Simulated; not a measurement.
Band offset of SrTiO3/BaTiO3 (001) on BaTiO3 by the potential line-up, from a (001) superlattice of 4 unit cells of SrTiO3 and 6 of BaTiO3 (both in the cubic perovskite type), in-plane lattice that of BaTiO3; the cell holds Sr4O30Ti10Ba6 (BaTiO3 held in this type, which need not be the stable form; untilted and non-polar, as the cell's symmetry holds it, where a distortion can lie lower). Offsets are the edge of BaTiO3 less that of SrTiO3.

Levels used, each named beside its values: PBE (plane waves to 420 eV, PAW); HSE06 (plane waves to 420 eV, PAW). Geometries and values that name no level are of the first. No spin–orbit coupling; the runs are not spin-polarised; PBE gaps are too small against experiment. Its k-point mesh 6×6×1, Fermi–Dirac width 0.01 eV. HSE06 ran on meshes of its own (5×5×5); its edges and gaps are taken over the mesh and over extra points off it, mostly where PBE has its edges.

```json
[
 {"quantity (eV)": "valence edge over the bulk's mean potential (HSE06)", "SrTiO3": "4.557", "BaTiO3": "3.544"},
 {"quantity (eV)": "conduction edge over the same (HSE06)", "SrTiO3": "7.723", "BaTiO3": "6.709"}
]
```

In the superlattice the mean electrostatic potential energy in BaTiO3 lies +0.906 eV against that in SrTiO3 (PBE).

Task: Work out the offsets and the type of alignment.

Result: Valence: 3.544 − (4.557) + (+0.906) = -0.107 eV. Conduction: 6.709 − (7.723) + (+0.906) = -0.108 eV. The junction is type II (staggered).
